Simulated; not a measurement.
Output of an unnamed-code run (abridged):

```
WARN the atoms were moved onto the symmetric positions of the space group found under crystal.symmetry.tolerance 1.0e-5 (fractional …
WARN dft: RAYON_NUM_THREADS=1 ignored (pool sized by the plan → 1); use --threads N
Pseudopotentials: kind: paw
Pseudopotential: Al, paw, valence charge 3
Pseudopotential: Au, paw, valence charge 19
Crystal: 9 atoms, lattice volume = 357.462 Å³
Basis set: ecut = 420 eV, 6957 PW (Γ), exchange–correlation on 60×60×320 points (8 copies of the dense FFT grid, shifted against one another)
Bands: 47, of which v1, the nominal top of the filled ones, is band 38 counted from 1 (37 counted from 0)
Symmetry: 12 space group operations
Space group: P-3m1 (ITA 164), of the structure as read, at distance tolerance 7.1e-5 Å
k-points: 10 of 64
Initial density: superposition of atomic densities (neutral atoms: chi_scale 0, normalization atom), corrected by the library's trained network
Initial wavefunctions: pseudopotential atomic-orbital guess
Eigensolver: davidson
Functional: x = pbe(κ = 0.804, μ = 0.2195149727645171), c = pbe(β = 0.06672455060314922)
SCF iter   1: F=—  HF=-42674.854029 eV  |F-HF|=—  |Δ(HF+E_count)|=         —  Δρ=2.22e-3  dr2=1.19e-1  ethr=1.77e-3  ⟨swp⟩=9.8  Hψ=2279  notcnv=0  defer=1
all-band conjugate gradients solve this SCF's bands
preconditioner: auto → LDOS
SCF iter   2: F=—  HF=-42674.855336 eV  |F-HF|=—  |Δ(HF+E_count)|=   1.31e-3  Δρ=1.81e-3  dr2=1.31e-2  ethr=1.59e-4  ⟨swp⟩=2.6  Hψ=828  notcnv=0  defer=10
SCF iter   3: F=—  HF=-42674.854235 eV  |F-HF|=—  |Δ(HF+E_count)|=   1.10e-3  Δρ=1.18e-3  dr2=9.46e-3  ethr=1.75e-5  ⟨swp⟩=2.2  Hψ=884  notcnv=0  defer=10
SCF iter   4: F=—  HF=-42674.852904 eV  |F-HF|=—  |Δ(HF+E_count)|=   1.33e-3  Δρ=3.95e-4  dr2=1.74e-3  ethr=1.26e-5  ⟨swp⟩=2.1  Hψ=613  notcnv=0  defer=10
SCF iter   5: F=—  HF=-42674.852669 eV  |F-HF|=—  |Δ(HF+E_count)|=   2.35e-4  Δρ=1.42e-4  dr2=1.24e-4  ethr=2.32e-6  ⟨swp⟩=2.2  Hψ=709  notcnv=0  defer=10
SCF iter   6: F=—  HF=-42674.852657 eV  |F-HF|=—  |Δ(HF+E_count)|=   1.19e-5  Δρ=2.46e-5  dr2=1.92e-6  ethr=1.65e-7  ⟨swp⟩=2.2  Hψ=777  notcnv=0  defer=10
SCF iter   7: F=—  HF=-42674.852237 eV  |F-HF|=—  |Δ(HF+E_count)|=   4.20e-4  Δρ=6.16e-6  dr2=2.41e-7  ethr=2.56e-9  ⟨swp⟩=3.0  Hψ=1035  notcnv=0  defer=8
SCF iter   8: F=-42674.852237 eV  HF=-42674.852237 eV  |F-HF|=7.57e-9  |Δ(HF+E_count)|=   1.04e-7  Δρ=2.68e-6  dr2=3.04e-8  ethr=1.33e-10  ⟨swp⟩=15.9  Hψ=2299  notcnv=0
SCF 1 converged in 8 iterations: F = -42674.852237 eV  dr2 = 3.04e-8
SCF converged after 8 iterations
Free energy (F): -42674.852237 eV
Harris-Foulkes:  -42674.852237 eV  (|F-HF|=7.57e-9)
Internal energy: -42674.727461 eV  (E = F + TS)
E sigma→0 (E₀):  -42674.789849 eV
Entropy (-TS):   -0.124777 eV (-13.864 meV/atom)
Fermi energy:    2.800447 eV
--- Per-component energies (eV) ---
  E_band       = -1734.432341
  E_kinetic    = 1942.185359
  E_local      = -46749.669033  (includes V_loc(G=0)·N_el)
  E_nonlocal   = 268.193790
  E_hartree    = 22450.241540
  E_xc         = -923.122586
  E_vxc        = -1000.547412  (∫ρ·V_xc dr)
  E_paw        = -31915.448569  (= ΣΔE_a)
  E_vpaw       = -1095.087627  (= ΣTr[D̂ρ^β])
  E_aug_tail   = 0.004240  (compensation charges beyond the density's cutoff)
  E_ewald      = 12252.887798
  E_smearing   = -0.124777  (= −TS)
  E_closure    = -0.000000  (closes the sum)
  Σ components = -42674.852237   (vs F -42674.852237, Δ=0.00e0)
--- Forces (eV/Å), atoms counted from 1 ---
  atom   1  Al    -0.00000000     0.00000000     0.31834306
  atom   2  Al     0.00000000     0.00000000    -0.15467735
  atom   3  Al     0.00000000     0.00000000    -0.09250890
  atom   4  Al    -0.00000000     0.00000000     0.09250890
  atom   5  Al     0.00000000    -0.00000000     0.15467735
  atom   6  Al     0.00000000     0.00000000    -0.31834306
  atom   7  Au    -0.00000000     0.00000000    -0.34764847
  atom   8  Au     0.00000000    -0.00000000     0.00000000
  atom   9  Au     0.00000000     0.00000000     0.34764847
  max |Σ_I F_I| component: 3.47e-18 eV/Å
--- Stress (GPa, compression-positive) ---
       -0.090051       0.000000       0.000000
        0.000000      -0.090051       0.000000
        0.000000      -0.000000       0.277532
  P = ⅓ Tr σ = 0.0325 GPa (0.325 kbar)
  The stress holds the Pulay correction. Without it, at fixed plane waves, as pw.x and ABINIT print it: P = 0.0096 GPa
--- Band table (eV; the first three rows and the last of 10) ---
  k-point 0: bands = ["-104.3205", "-103.9936", "-103.9936", "-55.7091", "-55.7091", "-55.7065", "-55.4137", "-55.4137", "-55.4137", "-55.4137", "-55.3180", "-55.3180", "-7.3179", "-6.4769", "-5.7367", "-3.7183", "-3.5926", "-3.5926", "-3.5568", [...]
  k-point 1: bands = ["-104.3205", "-103.9936", "-103.9936", "-55.7092", "-55.7091", "-55.7065", "-55.4138", "-55.4138", "-55.4137", "-55.4137", "-55.3180", "-55.3180", "-7.1377", "-6.2952", "-5.5494", "-3.7838", "-3.7337", "-3.5354", "-3.4952", [...]
  k-point 2: bands = ["-104.3205", "-103.9936", "-103.9936", "-55.7095", "-55.7092", "-55.7065", "-55.4140", "-55.4140", "-55.4137", "-55.4137", "-55.3179", "-55.3179", "-6.6163", "-5.7769", "-5.0242", "-3.9704", "-3.8046", "-3.6166", "-3.4066", [...]
  k-point 9: bands = ["-104.3205", "-103.9936", "-103.9936", "-55.7097", "-55.7095", "-55.7064", "-55.4143", "-55.4143", "-55.4141", "-55.4141", "-55.3179", "-55.3179", "-4.8601", "-4.3553", "-4.2817", "-3.9167", "-3.7410", "-3.5846", "-3.3795", [...]
```

The structure:

```xyz
9
Lattice="4.2639 0.0000 0.0000 2.1319 3.6926 0.0000 0.0000 0.0000 22.7036" Properties=species:S:1:pos:R:3 pbc="T T T"
Al     4.2639     2.4617     7.0000
Al     2.1319     1.2309     8.7407
Al     0.0000     0.0000    10.4814
Al     4.2639     2.4617    12.2221
Al     2.1319     1.2309    13.9629
Al     0.0000     0.0000    15.7036
Au     0.0000     0.0000     7.8704
Au     2.1319     1.2309    11.3518
Au     4.2639     2.4617    14.8332
```

### Question
What input produced this log?

### Answer
Other spellings and defaults could give the same log, and not every line can be read from it. The input that was run (DFT, PBE, plane waves, default PAW files):

Unnamed-code input:
```yaml
# Al2Au
crystal:
  lattice:
    - [4.26385400, 0.00000000, 0.00000000]
    - [2.13192700, 3.69260600, 0.00000000]
    - [0.00000000, 0.00000000, 22.70360700]
  atoms:
    - { symbol: Al, position: [0.66666700, 0.66666700, 0.30832100] }
    - { symbol: Al, position: [0.33333300, 0.33333300, 0.38499200] }
    - { symbol: Al, position: [0.00000000, 0.00000000, 0.46166200] }
    - { symbol: Al, position: [0.66666700, 0.66666700, 0.53833300] }
    - { symbol: Al, position: [0.33333300, 0.33333300, 0.61500800] }
    - { symbol: Al, position: [0.00000000, 0.00000000, 0.69167900] }
    - { symbol: Au, position: [0.00000000, 0.00000000, 0.34665900] }
    - { symbol: Au, position: [0.33333300, 0.33333300, 0.50000000] }
    - { symbol: Au, position: [0.66666700, 0.66666700, 0.65334100] }
basis:
  ecutwfc: 420.0
kpoints:
  mp_grid: { grid: [8, 8, 1] }
hamiltonian:
  xc: pbe
  pseudopotentials: { kind: paw }
scf:
  occupations: { method: fermi_dirac, width: 0.1 }
output:
  forces: true
  eigenvalues: true
  stress: true
```

The starting cell has typed, rounded lattice constants, without a prior relaxation at this level. The slab is cut from that crystal, and its faces are unrelaxed. Its lattice was rescaled by up to half a per cent. Spin-orbit coupling is off.

The unnamed code is an electronic-structure program.
